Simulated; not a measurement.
Gap of zinc blende ZnS, (111) cell, strained to MgS (held in plane at the PBE lattice of zinc blende MgS, not its usual rocksalt phase, which stretches ZnS), on one geometry relaxed at PBE.

Values marked by level come from r2SCAN (plane waves to 500 eV, PAW); HSE06 (plane waves to 420 eV, PAW). Geometries and values that name no level are of the first. No spin–orbit coupling. Its k-point mesh 9×9×4, Fermi–Dirac width 0.01 eV. HSE06 ran on meshes of its own (6×6×2); its edges and gaps are taken over the mesh and over extra points off it, mostly where PBE has its edges.

```json
[
 {"level": "r2SCAN", "gap (eV)": "___"},
 {"level": "HSE06", "gap (eV)": "2.68"}
]
```

Task: Fill in the missing entries.

Result: 
- r2SCAN, gap (eV): 2.03
